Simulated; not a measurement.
Base system: ZnSe in the zinc blende structure (space group F-43m, No. 216; a = 5.733 Å).

Method: PBE (PAW, no spin-orbit coupling).

One change was made to it. Results:

The Fermi level relative to the doped band's edge (positive inside the band; to 0.05 eV) is +1.55 eV; the gap between the host's bands falls by 0.04 eV to 1.12 eV; the gap character stays direct at Γ.

Q: Name the change that was made.
A) electrons 2.0×10^21 cm⁻³
B) electrons 1.0×10^22 cm⁻³
C) holes 1.0×10^22 cm⁻³
D) holes 1.0×10^21 cm⁻³
E) electrons 5.0×10^21 cm⁻³

A: A, electrons 2.0×10^21 cm⁻³. For comparison, the Fermi level from band edge in the other runs: holes 1.0×10^22 cm⁻³ gives +0.65 eV; holes 1.0×10^21 cm⁻³ gives +0.15 eV; electrons 5.0×10^21 cm⁻³ gives +1.85 eV; electrons 1.0×10^22 cm⁻³ gives +2.20 eV.

Charged cell with a jellium background: band edges are those of the host's band count, and energies are not comparable with the neutral cell. No symmetry-breaking start was tried, so stability is untested.
